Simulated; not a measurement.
Unnamed-code run on TiB2 (P6mm, 3 atoms in the cell): self-consistent single point.

Method: PBE (plane waves, PAW; the unnamed code).

```xyz
3
Lattice="1.5074 -2.6109 0.0000 1.5074 2.6109 0.0000 0.0000 0.0000 3.2138" Properties=species:S:1:pos:R:3 pbc="T T T"
Ti     0.0000     0.0000     0.0500
B      1.5074     0.8703     1.6069
B      1.5074    -0.8703     1.6069
```

Reference input (self-consistent single point, DFT, PBE, plane waves, default PAW files): basis.ecutwfc = 30.9 Ry; kpoints.mp_grid.grid = 13 13 10; hamiltonian.xc = pbe; hamiltonian.pseudopotentials = {kind: paw} (the program's default PAW files); scf.occupations.method = fermi_dirac; scf.occupations.width = 0.0073 Ry. This run's input differs from it in these lines:

Unnamed-code input:
```diff
@@ -12,3 +12,3 @@
 kpoints:
-  mp_grid: { grid: [13, 13, 10] }
+  mp_grid: { grid: [21, 21, 16] }
 hamiltonian:
@@ -17,3 +17,3 @@
 scf:
-  occupations: { method: fermi_dirac, width: 0.0073 Ry }
+  occupations: { method: fermi_dirac, width: 0.0007 Ry }
 output:
```

Log, with long lists cut:

```
SCF iter   1: F=—  HF=-2814.671236 eV  |F-HF|=—  |Δ(HF+E_count)|=         —  Δρ=2.93e-3  dr2=1.57e-3  ethr=1.77e-3  ⟨swp⟩=4.6  Hψ=26618  notcnv=0
all-band conjugate gradients solve this SCF's bands
preconditioner: auto → none
SCF iter   2: F=—  HF=-2814.670737 eV  |F-HF|=—  |Δ(HF+E_count)|=   4.99e-4  Δρ=1.56e-3  dr2=4.53e-4  ethr=8.73e-6  ⟨swp⟩=2.8  Hψ=12936  notcnv=0  defer=1
   [... lines left out ...]
SCF iter   4: F=—  HF=-2814.670650 eV  |F-HF|=—  |Δ(HF+E_count)|=   7.62e-6  Δρ=4.60e-5  dr2=6.20e-7  ethr=2.61e-8  ⟨swp⟩=2.5  Hψ=9043  notcnv=0  defer=1
iter 5 did not close the SCF: its close was put off for the readings that it lacked (scf_convergence_deferred on its scf_iter line)
SCF iter   5: F=-2814.670650 eV  HF=-2814.670650 eV  |F-HF|=1.19e-8  |Δ(HF+E_count)|=   2.16e-7  Δρ=9.79e-6  dr2=2.73e-8  ethr=3.44e-9  ⟨swp⟩=2.1  Hψ=8762  notcnv=0  defer=1
SCF iter   6: F=-2814.670650 eV  HF=-2814.670650 eV  |F-HF|=4.02e-10  |Δ(HF+E_count)|=  5.11e-10  Δρ=2.05e-6  dr2=1.18e-9  ethr=1.52e-10  ⟨swp⟩=2.0  Hψ=17779  notcnv=0
SCF 1 converged in 6 iterations: F = -2814.670650 eV  dr2 = 1.18e-9
Free energy (F): -2814.670650 eV
Internal energy: -2814.670466 eV  (E = F + TS)
E sigma→0 (E₀):  -2814.670558 eV
Entropy (-TS):   -0.000184 eV (-0.061 meV/atom)
Fermi energy:    15.474129 eV
--- Forces (eV/Å), atoms counted from 1 ---
  atom   1  Ti     0.00000000     0.00000000    -0.75602910
  atom   2  B     -0.00000000    -0.00000000     0.37800385
  atom   3  B     -0.00000000     0.00000000     0.37800385
--- Stress (GPa, compression-positive) ---
        4.862422      -0.000000       0.000000
       -0.000000       4.862422       0.000000
        0.000000       0.000000       3.028949
  P = ⅓ Tr σ = 4.2513 GPa (42.513 kbar)
  The stress holds the Pulay correction. Without it, at fixed plane waves, as pw.x and ABINIT print it: P = 4.0293 GPa
```

The run converged in 6 iterations. Against the reference run the free energy goes up by 2.0 meV/atom, the pressure hardly changes (4.31 to 4.25 GPa) and the largest force stays at 0.756 eV/Å.

The starting cell has typed, rounded lattice constants, without a prior relaxation at this level. Its lattice was rescaled by up to half a per cent. One atom was moved a little off its site on purpose. Spin polarisation is off. With a pressure of about 4 GPa the cell is away from its equilibrium volume at this level. The unnamed code's pressure includes its estimate of the finite-basis (Pulay) stress.
